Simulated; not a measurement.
## PbO: response to strain

The parent structure is PbO (space group P4/nmm, No. 129; a = 4.034 Å, c = 4.994 Å; layered, stacked along the Cartesian z axis). Axes: x, y, z lie along a, b, c of the conventional cell.

Strains are applied to the cell and any free atomic positions relax.

Calculations: PBE-D3(BJ), spin-orbit coupling left out.

Notes on the quantities. energy relative to the base: free energy F; band gap: an upper bound: an edge found on the path is not a true extremum; the base alone; pressure: mean of the normal stresses, compression positive.

| case | energy relative to the base | band gap | pressure | volume per atom |
|---|---|---|---|---|
| base | 0 meV/atom | 1.27 eV | 0.01 GPa | 20.32 Å³ |
| uniaxial strain ε_zz = −2.40 % | +0.8 meV/atom | 1.19 eV | 0.48 GPa | 19.83 Å³ |
| uniaxial strain ε_zz = −1.20 % | +0.2 meV/atom | 1.23 eV | 0.24 GPa | 20.07 Å³ |
| uniaxial strain ε_zz = −0.60 % | 0.0 meV/atom | 1.25 eV | 0.12 GPa | 20.20 Å³ |

With Pb present, leaving out spin-orbit coupling can change the band edges. Whether these cells are dynamically stable was not tested. The D3 term's C6 switches between coordination references near this geometry, which can add small steps to energies.
